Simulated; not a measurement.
The (21-30) face of wurtzite BeO can be cut between different planes. Symmetric, stoichiometric slabs relaxed in the 1x1 cell (31.6 Å²): top plane Be + O, 0.30 Å over the next in the ideal cut; top plane Be + O, 0.59 Å over the next in the ideal cut.

Computed with PBE (plane waves to 420 eV, PAW).

Q: Order them by surface energy (lowest first) at the level PBE.

A: the cut with an outer spacing of 0.30 Å (1.35 J/m²), the cut with an outer spacing of 0.59 Å (2.40 J/m²)
